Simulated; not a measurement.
Consider BaS in the rock salt structure (space group Fm-3m, No. 225).

```
BaS
1.0
    0.00000     3.21440     3.21440
    3.21440     0.00000     3.21440
    3.21440     3.21440     0.00000
Ba S
1 1
Direct
  0.00000   0.00000   0.00000
  0.50000   0.50000   0.50000
```

Cartesian axes are those of the cell as printed.

All numbers come from PBE, scalar-relativistic without spin-orbit coupling.

The change: a pure shear with ε_xy = ε_yx = 0.0171; the atoms relax in the strained cell.

Task: Predict the stress tensor and what it implies for the stiffness.

Result: Stress of the strained cell less that of the base (GPa, compression positive):
```
   0.00   -0.64    0.00
  -0.64    0.00    0.00
   0.00    0.00   -0.02
```

Then −Δσ/γ with γ = 2ε = 0.0342 gives secant stiffness values (nonlinear terms included at this strain): C66 ≈ 19 GPa.

Stability against distortions was not tested.
